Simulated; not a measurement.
An input for Pt-slab alone, frozen as in the stack:

Input:
```yaml
crystal:
  lattice:
    - [2.879219917, 0.0, 0.0]
    - [-1.439609958, 2.493477592, 0.0]
    - [0.0, 0.0, 34.371]
  atoms:
    - { symbol: Pt, position: [0.666666667, 0.333333333, 0.535703974] }
    - { symbol: Pt, position: [0.0, 0.0, 0.601726496] }
    - { symbol: Pt, position: [0.333333333, 0.666666667, 0.665505623] }
    - { symbol: Pt, position: [0.666666667, 0.333333333, 0.729703825] }
  symmetry: { detect: true }
basis:
  ecutwfc: 420
  ecutrho_ratio: 4
  xc_grid: 2
kpoints:
  mp_grid: { grid: [18, 18, 1] }
hamiltonian:
  xc: pbe
  dispersion: d3bj
  pseudopotentials: { kind: paw }
scf:
  n_extra_bands: 18
  occupations: { method: fermi_dirac, width: 0.05 }
output:
  forces: true
  eigenvalues: true
efield:
  axis: 3
  dipole_correction: true
```

Level of theory: PBE+D3(BJ) (plane waves to 420 eV, PAW). No spin–orbit coupling. Its k-point mesh 18×18×1, Fermi–Dirac width 0.05 eV. A dipole correction is on.

### Question
Write the closing report of this run, without the band table and long remarks, to eight decimals at most.

### Answer
```
SCF converged after 10 iterations
Free energy (F): -50092.720452 eV
Harris-Foulkes:  -50092.720452 eV  (|F-HF|=1.16e-8)
Internal energy: -50092.651043 eV  (E = F + TS)
E sigma→0 (E₀):  -50092.685748 eV
Entropy (-TS):   -0.069409 eV (-17.352 meV/atom)
Fermi energy:    1.430745 eV
Dipole field:    D = 0.000507 V/Å  (p = 0.000692 e·Å, saw-weighted, corrected)
Work function:   Φ+ = 5.6089 eV   Φ− = 5.6264 eV
Levels:          The Fermi level and band energies are counted from a zero that moves with the ramp; work functions are not
--- Per-component energies (eV) ---
  E_band       = -2055.526532
  E_kinetic    = 2541.568822
  E_local      = -215092.037393  (includes V_loc(G=0)·N_el)
  E_nonlocal   = 800.938813
  E_hartree    = 106026.005803
  E_xc         = -1042.002436
  E_vxc        = -1204.250951  (∫ρ·V_xc dr)
  E_paw        = -37815.877730  (= ΣΔE_a)
  E_vpaw       = -1153.741785  (= ΣTr[D̂ρ^β])
  E_aug_tail   = 0.000837  (compensation charges beyond the density's cutoff)
  E_efield     = 0.000000  (sawtooth field / dipole correction)
  E_vefield    = -0.000572  (∫n·V_field dr)
  E_ewald      = 94490.919264
  E_disp       = -2.167024  (pairwise vdW)
  E_smearing   = -0.069409  (= −TS)
  E_closure    = 0.000000  (closes the sum)
  Σ components = -50092.720452   (vs F -50092.720452, Δ=0.00e0)
--- Forces (eV/Å), atoms counted from 1 ---
  atom   1  Pt     0.00000000     0.00000000     0.40490704
  atom   2  Pt     0.00000000     0.00000000    -0.05202544
  atom   3  Pt    0.00000000    0.00000000    -0.29599524
  atom   4  Pt    0.00000000    0.00000000    -0.05691503
  max |Σ_I F_I| component: 2.87e-5 eV/Å
```

Cost: around 13 core-seconds (rough).
